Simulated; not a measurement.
## Ag with two functionals, uniaxial strain ε_xx = −0.81 %

The reference is Ag in the fcc (Cu type) structure (space group Fm-3m, No. 225; a = 4.149 Å; relaxed with 0.1 eV smearing). Axes: x, y, z lie along the cube axes.

(Cell as relaxed with PBE.)

Levels (PAW, earlier PAW set): PBE (420 eV, no SOC); r2SCAN (500 eV, scalar-relativistic without spin-orbit coupling).

Each level relaxes its own structure.

```
base                      PBE    r2SCAN
-------------------  --------  --------
volume per atom      17.85 Å³  17.29 Å³
lattice parameter a   4.149 Å   4.105 Å
band gap                 zero      zero
```

One thing is altered: the cell is compressed by 0.81 % along x with no lateral relaxation, atoms relaxed at fixed cell.

```tsv
quantity	PBE	r2SCAN
pressure (mean of the normal stresses, compression positive)	0.8 GPa	…
energy relative to the base (free energy F)	+0.4 meV/atom	…
```

Task: Given the PBE results, estimate those of r2SCAN.

Result: 
- pressure (mean of the normal stresses, compression positive), r2SCAN: 0.9 GPa
- energy relative to the base (free energy F), r2SCAN: +0.4 meV/atom

The two agree on the energy relative to the base. Neither level is exact; r2SCAN is the comparison here, not a measurement.

Whether these cells are dynamically stable was not tested.
